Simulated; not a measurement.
A user runs the unnamed code on Fe (Im-3m, 1 atom in the cell) and asks whether the run is sound. The aim is a self-consistent single point with DFT, LDA (PW92), plane waves, PAW files made with PBE.

Cell that was meant: a = 2.4715 Å, b = 2.4715 Å, c = 2.4715 Å, α = 109.47°, β = 109.47°, γ = 109.47°.

Part of the input:

Unnamed-code input:
```yaml
    - [1.426939, -1.426939, 1.426939]
    - [1.426939, 1.426939, -1.426939]
  atoms:
    - { symbol: Fe, position: [0.000000, 0.000000, 0.000000] }
basis:
  ecutwfc: 420.0
kpoints:
[...]
  pseudopotentials:
    paw: { folder: ./paw }
    kind: paw
scf:
  occupations:
    method: methfessel_paxton
    width: 0.1
```

Log, with long lists cut:

```
WARN dft: RAYON_NUM_THREADS=1 ignored (pool sized by the plan → 1); use --threads N
Pseudopotentials: kind: paw
   [... lines left out ...]
Symmetry: 48 space group operations
Space group: Im-3m (ITA 229), of the structure as read, at distance tolerance 2.3e-5 Å
k-points: 140 of 4096
PAW frozen core: Fe, regenerated for the run's functional, and the local potential with it
Initial density: superposition of atomic densities (chi_scale 0.1, normalization cell)
Initial wavefunctions: pseudopotential atomic-orbital guess
Eigensolver: davidson
Functional: x = slater, c = lda
SCF iter   1: F=—  HF=-4419.600660 eV  |F-HF|=—  |Δ(HF+E_count)|=         —  Δρ=9.96e-2  dr2=6.99e-1  ethr=3.10e-3  ⟨swp⟩=4.7  Hψ=8371  notcnv=0
all-band conjugate gradients solve this SCF's bands
preconditioner: auto → none
SCF iter   2: F=—  HF=-4419.422910 eV  |F-HF|=—  |Δ(HF+E_count)|=   1.78e-1  S|Δr|=    0.00e0  Δρ=1.59e-2  dr2=1.27e-2  ethr=3.10e-3  ⟨swp⟩=2.0  Hψ=3268  notcnv=0  defer=4
   [... lines left out ...]
SCF iter   4: F=—  HF=-4419.413228 eV  |F-HF|=—  |Δ(HF+E_count)|=   8.70e-4  S|Δr|=    0.00e0  Δρ=2.37e-4  dr2=2.01e-6  ethr=1.16e-6  ⟨swp⟩=2.9  Hψ=3056  notcnv=0  defer=4
SCF iter   5: F=—  HF=-4419.413231 eV  |F-HF|=—  |Δ(HF+E_count)|=   3.26e-6  S|Δr|=    0.00e0  Δρ=1.36e-4  dr2=1.38e-6  ethr=6.25e-10  ⟨swp⟩=6.9  Hψ=9048  notcnv=0
SCF iter   6: F=-4419.413231 eV  HF=-4419.413231 eV  |F-HF|=4.15e-10  |Δ(HF+E_count)|=   2.39e-7  S|Δr|=    0.00e0  Δρ=2.49e-6  dr2=2.37e-10  ethr=6.25e-10  ⟨swp⟩=3.2  Hψ=6389  notcnv=0
SCF 1 converged in 6 iterations: F = -4419.413231 eV  dr2 = 2.37e-10
Stability not checked (fill_not_monotonic)
Free energy (F): -4419.413231 eV
Internal energy: -4419.413595 eV  (E = F + TS)
E sigma→0 (E₀):  -4419.413322 eV
Entropy (-TS):   0.000365 eV (0.365 meV/atom)
Fermi energy:    17.576097 eV
--- Forces (eV/Å), atoms counted from 1 ---
  atom   1  Fe     0.00000000    -0.00000000     0.00000000
--- Stress (GPa, compression-positive) ---
      -37.527924      -0.000000       0.000000
        0.000000     -37.527924      -0.000000
        0.000000      -0.000000     -37.527924
  P = ⅓ Tr σ = -37.5279 GPa (-375.279 kbar)
  The stress holds the Pulay correction. Without it, at fixed plane waves, as pw.x and ABINIT print it: P = -37.6349 GPa
```

Question: Is anything amiss in this input, and did it matter?

Answer: The run is not sound. The fault is no spin polarisation for a cell with magnetic atoms. A run without spin cannot form moments, so any exchange energy of the magnetic state is missed. To fix it, switch spin polarisation on and give starting moments. The run converged in 6 iterations without an error; against the sound input the free energy rises by 444 meV/atom, the pressure goes from -21.48 to -37.53 GPa and the net moment of 2.18 μB/atom is absent without spin.

An input that runs soundly differs in these lines (not the only fix; some lines may just follow from the change or write a value another way):
```diff
-    - { symbol: Fe, position: [0.000000, 0.000000, 0.000000] }
+    - { symbol: Fe, position: [0.000000, 0.000000, 0.000000], spin: 4.0 }
+magnetization:
+  spin_polarized: true
```

With that input, the run converged in 10 iterations: free energy E − TS (on the zero of these files) -4419.8576 eV; Fermi level (on the code's own zero) 17.53 eV; pressure -21.48 GPa; size of the cell's spin moment 2.18 μB (DFT, LDA (PW92), plane waves, PAW files made with PBE).

On the sound input: the starting cell comes from a database of computed structures (which also holds hypothetical and non-ambient phases and stackings), without a prior relaxation at this level. Its lattice was rescaled by a random factor within 2.5 % of one. With one magnetic atom in the cell only a parallel order is possible. With a pressure of about -21 GPa the cell is away from its equilibrium volume at this level. The unnamed code's pressure includes its estimate of the finite-basis (Pulay) stress.
